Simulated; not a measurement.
Surface energy of the (110) surface of alpha tin in its 1x1 cell, outermost plane spacing 2.35 Å in the ideal cut, worked from total energies, which count from the potentials' own zero.

Level of theory: LDA, at the PBE geometry (plane waves to 420 eV, PAW).

Slab: 12 atoms, 11.8 Å thick at the start; k 8x6x1, smearing 0.1 eV, dipole-corrected; single point; on the structure that PBE left under its start's symmetry; no spin, no spin-orbit, no U.

```tsv
quantity	value
slab, Sn12	-70550.2119 eV
bulk cell, Sn2, on the slab's in-plane mesh	-11758.9671 eV
area of one face	31.335 Å²
```

Task: What surface energy follows, as the mean over the slab's two faces?

Result: the slab holds N = 6 bulk cells, so E(slab) − N·E(bulk) = 3.591 eV. Divided by 2A = 62.67 Å² this is 57.3 meV/Å², and with 1 eV/Å² = 16.02 J/m², γ = 0.92 J/m².
